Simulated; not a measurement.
A periodic model of liquid or glassy (it is in mid-quench) IGZO (In12Ga6Zn6O33): The frame is taken from the quench, at a set temperature of 1035 K (mean kinetic temperature of the ramp that ends there 1096 K), run with the CHGNet potential and a short-range wall. O atoms were pushed apart under 1.9 Å during the dynamics, to hinder bonds among them. The volume is set by the preparation, not predicted. It is a model cell: composition and starting density were chosen by hand, and all elements were melted together. The stretch lasted under a few ps.

```yaml
crystal:
  lattice:
    - [9.28887, 0.00000, 0.00000]
    - [0.00000, 9.28887, 0.00000]
    - [0.00000, 0.00000, 9.28887]
  atoms:
    - { symbol: In, position: [0.85751, 0.83722, 0.66549] }
    - { symbol: In, position: [0.07528, 0.46859, 0.34710] }
    - { symbol: In, position: [0.89242, 0.57887, 0.05219] }
    - { symbol: In, position: [0.50910, 0.94745, 0.69881] }
    - { symbol: In, position: [0.22707, 0.35601, 0.99025] }
    - { symbol: In, position: [0.61509, 0.05876, 0.35411] }
    - { symbol: In, position: [0.47857, 0.46557, 0.18252] }
    - { symbol: In, position: [0.16403, 0.00673, 0.86093] }
    - { symbol: In, position: [0.90177, 0.82714, 0.32681] }
    - { symbol: In, position: [0.25651, 0.81729, 0.47911] }
    - { symbol: In, position: [0.93044, 0.20484, 0.52436] }
    - { symbol: In, position: [0.59339, 0.80252, 0.02408] }
    - { symbol: Ga, position: [0.10850, 0.64951, 0.80225] }
    - { symbol: Ga, position: [0.65411, 0.24958, 0.78760] }
    - { symbol: Ga, position: [0.30583, 0.16909, 0.50979] }
    - { symbol: Ga, position: [0.56466, 0.67291, 0.47795] }
    - { symbol: Ga, position: [0.47844, 0.11937, 0.01661] }
    - { symbol: Ga, position: [0.09638, 0.09187, 0.21274] }
    - { symbol: Zn, position: [0.81791, 0.26632, 0.10581] }
    - { symbol: Zn, position: [0.84085, 0.97713, 0.98476] }
    - { symbol: Zn, position: [0.82578, 0.49571, 0.67687] }
    - { symbol: Zn, position: [0.64193, 0.32999, 0.47516] }
    - { symbol: Zn, position: [0.21154, 0.71278, 0.14089] }
    - { symbol: Zn, position: [0.37091, 0.46981, 0.65728] }
    - { symbol: O, position: [0.15538, 0.80515, 0.95895] }
    - { symbol: O, position: [0.23578, 0.01026, 0.61481] }
    - { symbol: O, position: [0.67313, 0.13635, 0.95356] }
    - { symbol: O, position: [0.58219, 0.43256, 0.75208] }
    - { symbol: O, position: [0.84183, 0.99765, 0.48286] }
    - { symbol: O, position: [0.91346, 0.05972, 0.14480] }
    - { symbol: O, position: [0.70295, 0.87752, 0.82568] }
    - { symbol: O, position: [0.12387, 0.14970, 0.38964] }
    - { symbol: O, position: [0.89633, 0.63916, 0.83184] }
    - { symbol: O, position: [0.45531, 0.21304, 0.36057] }
    - { symbol: O, position: [0.70625, 0.45869, 0.10626] }
    - { symbol: O, position: [0.56183, 0.49542, 0.39115] }
    - { symbol: O, position: [0.91759, 0.44212, 0.48662] }
    - { symbol: O, position: [0.22469, 0.34813, 0.53491] }
    - { symbol: O, position: [0.40921, 0.67000, 0.08690] }
    - { symbol: O, position: [0.50057, 0.87776, 0.46044] }
    - { symbol: O, position: [0.43761, 0.30833, 0.03254] }
    - { symbol: O, position: [0.23158, 0.49869, 0.82793] }
    - { symbol: O, position: [0.95623, 0.01043, 0.78537] }
    - { symbol: O, position: [0.02443, 0.38379, 0.06839] }
    - { symbol: O, position: [0.53186, 0.99218, 0.15469] }
    - { symbol: O, position: [0.76417, 0.23156, 0.32754] }
    - { symbol: O, position: [0.84309, 0.27975, 0.73916] }
    - { symbol: O, position: [0.75492, 0.70065, 0.49741] }
    - { symbol: O, position: [0.38762, 0.01426, 0.87235] }
    - { symbol: O, position: [0.79368, 0.79063, 0.09772] }
    - { symbol: O, position: [0.12974, 0.88880, 0.31510] }
    - { symbol: O, position: [0.40203, 0.67258, 0.60138] }
    - { symbol: O, position: [0.57861, 0.13739, 0.61230] }
    - { symbol: O, position: [0.19773, 0.13735, 0.03721] }
    - { symbol: O, position: [0.00863, 0.67667, 0.22293] }
    - { symbol: O, position: [0.25424, 0.49728, 0.20622] }
    - { symbol: O, position: [0.05412, 0.73101, 0.61543] }
```

The numbers are results of PBE, scalar-relativistic without spin-orbit coupling (plane waves to 420 eV, PAW), not measurements. Sampling: the zone centre alone; Fermi-Dirac width 0.1 eV; no spin polarisation.

What static pressure (without the ions' kinetic part) does the frame have on this sampling and cutoff?

0.34 GPa

List the forces that the calculation returns.


```
atom     Fx     Fy     Fz
----  -----  -----  -----
In1    0.53   0.43   0.04
In2    1.81  -0.11  -0.92
In3   -1.02  -0.24  -0.01
In4    0.09  -0.80  -0.53
In5   -0.81   0.48   0.98
In6    0.27  -0.75   0.30
In7    1.48   0.60   0.56
In8   -0.49  -0.85  -1.27
In9   -1.27   1.51   0.53
In10  -0.30   0.35   1.70
In11  -0.01   0.00   0.11
In12  -2.83  -0.70   0.37
Ga13  -0.65   1.68  -0.01
Ga14   0.04  -0.08  -0.66
Ga15   0.08   0.90  -1.95
Ga16  -0.62   0.52   0.08
Ga17   0.02  -0.22   0.72
Ga18   0.33  -1.18  -1.66
Zn19  -0.33   0.24   0.62
Zn20  -0.15  -0.42  -2.63
Zn21   0.11  -0.25   0.40
Zn22  -0.64  -0.12  -0.41
Zn23   0.11   0.25  -0.19
Zn24  -0.13  -0.42   0.25
O25   -0.71  -1.76  -1.29
O26    1.43  -0.13   0.22
O27    0.33   1.15  -0.24
O28   -0.35   0.02  -1.27
O29   -0.34  -1.48  -0.32
O30    0.65   1.00   1.46
O31   -2.32  -0.44  -0.35
O32   -0.62   1.68   0.90
O33    0.79  -1.06  -0.60
O34   -1.39   0.02   1.11
O35    0.53  -0.35  -0.26
O36   -0.66   0.99  -0.09
O37   -0.52  -1.02   0.83
O38    0.88   1.35   1.32
O39    2.45   0.93  -0.37
O40    0.08   0.03  -0.12
O41    0.06   0.17  -0.56
O42    0.01   0.55  -1.08
O43    0.05  -0.19   0.69
O44   -2.46   0.29   0.94
O45    0.06  -1.39   0.03
O46    0.10   0.09   0.63
O47    1.01   0.88  -1.59
O48    1.39   0.62   0.63
O49    1.04  -0.18  -0.12
O50    0.65   0.09   1.05
O51    0.78   0.31  -1.15
O52   -0.50   0.01   0.02
O53    0.34   1.38   0.82
O54   -0.23  -0.37   1.57
O55    1.07  -3.32  -0.08
O56   -1.21  -0.37   0.85
O57    1.98  -0.33   0.02
```
(forces in eV/Å)
